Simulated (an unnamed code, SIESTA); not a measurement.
A SIESTA input for a self-consistent single point of PNO (I2_12_12_1, 6 atoms in the cell) (DFT, LDA PW92, numerical atomic orbitals DZP, PseudoDojo LDA standard norm-conserving potentials (rewritten from UPF to PSML)):

```
# files in the folder: P.psml N.psml O.psml (PseudoDojo LDA standard)
SystemName  PNO
SystemLabel PNO

NumberOfAtoms                6
NumberOfSpecies              3
%block ChemicalSpeciesLabel
  1 15 P
  2 7 N
  3 8 O
%endblock ChemicalSpeciesLabel
LatticeConstant              1.0 Ang
%block LatticeVectors
    -2.223785000    2.388565000    3.502185000
     2.223785000   -2.388565000    3.502185000
     2.223785000    2.388565000   -3.502185000
%endblock LatticeVectors
AtomicCoordinatesFormat      Fractional
%block AtomicCoordinatesAndAtomicSpecies
     0.610830000    0.860830000    0.750000000  1
     0.889170000    0.639170000    0.250000000  1
     0.750000000    0.892040000    0.142040000  2
     0.250000000    0.607960000    0.357960000  2
     0.872880000    0.750000000    0.622880000  3
     0.627120000    0.250000000    0.877120000  3
%endblock AtomicCoordinatesAndAtomicSpecies

XC.functional                LDA
XC.authors                   PW92
PAO.BasisSize                DZP
PAO.EnergyShift              0.005 Ry
MeshCutoff                   350 Ry
%block kgrid.MonkhorstPack
    5   0   0  0.0
    0   5   0  0.0
    0   0   5  0.0
%endblock kgrid.MonkhorstPack
OccupationFunction           FD
ElectronicTemperature        10 K

MaxSCFIterations             150
SCF.Mixer.Method             Pulay
SCF.Mixer.Weight             0.1
SCF.Mixer.History            6
SCF.DM.Tolerance             1.0E-04
Diag.ParallelOverK           true
WriteForces                  true
```

Q: Give the unnamed-code input for the same structure, mesh and functional, with fixed occupations.

A: This is the input that was run; spellings and numerical settings could be chosen otherwise. Fixed occupations match SIESTA's Fermi–Dirac filling at 10 K here because the crystal has a wide gap; in a metal they would not.

Unnamed-code input:
```yaml
crystal:
  lattice:
    - [-2.223785, 2.388565, 3.502185]
    - [2.223785, -2.388565, 3.502185]
    - [2.223785, 2.388565, -3.502185]
  atoms:
    - { symbol: P, position_ang: [2.223785, 1.194282, 2.527387] }
    - { symbol: P, position_ang: [0.000000, 1.194282, 4.476983] }
    - { symbol: N, position_ang: [0.631733, -0.000000, 5.253277] }
    - { symbol: N, position_ang: [1.592052, 0.000000, 1.751092] }
    - { symbol: O, position_ang: [1.111892, 1.781296, 3.502185] }
    - { symbol: O, position_ang: [1.111892, 2.995834, -0.000000] }
kpoints:
  mp_grid: { grid: [5, 5, 5] }
hamiltonian:
  xc: lda
  pseudopotentials: { paw: { folder: ./paw }, kind: paw }
scf:
  occupations: { method: fixed }
output:
  forces: true
  eigenvalues: true
  stress: true
```

Basis, cutoffs, solver keys and any potentials are the target program's own. This input uses DFT, LDA (PW92), plane waves, PAW files made with PBE. LDA parametrisations can differ slightly between programs.

The starting cell comes from a database of computed structures (which also holds hypothetical and non-ambient phases and stackings), without a prior relaxation at this level.
